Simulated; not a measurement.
## Equilibrium lattice constant a of ZrAl₃ (Pm-3m, No. 221; start mp-569775; another space group than a measured phase of this formula) at several levels of theory

No measured value is used here.

```json
[
 {"level (code)": "LDA", "value (Å)": "4.039"},
 {"level (code)": "PBE", "value (Å)": "4.106"},
 {"level (code)": "PBEsol", "value (Å)": "4.072"}
]
```

LDA, PBE, PBEsol: the relaxation could not lower the start's symmetry, so the cell can be a saddle point above a distorted one. The program's density-functional and Hartree–Fock values are scalar-relativistic unless marked +SOC, with PAW data made under PBE.

A start named mp-… is a Materials Project structure, which can be a computed phase never made.

The program is a quantum-chemistry and plane-wave code.
